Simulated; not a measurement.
The starting structures come from a database of crystals and need not be the phases stable at ambient conditions.

By PBEsol, the system below comes out a metal.

Crystal: TaCo3 (P6_3/mmc, not sure to be the ambient phase, 8 atoms a cell, 11.7 Å³ an atom, -3 GPa at this level); planes in its conventional cell.

These are PBEsol (plane waves, PAW) values and carry that method's errors.

G/A = (e²/h) × open channels of both spins per area, as a mean over 0.1 eV about the Fermi level, without spin-orbit coupling, for the cells as given. The crystal was run as non-magnetic; magnetic order, which a cobalt-rich metal may have, was not tried and would change the channels.

| plane | area (Å²) | G/A (10¹⁵ S/m²) |
|---|---|---|
| (001) | 22.7 | 0.93 |
| (110) | 36.5 | ? |

Question: What belongs in the gaps?

Answer: 
- (110), G/A (10¹⁵ S/m²): 0.69
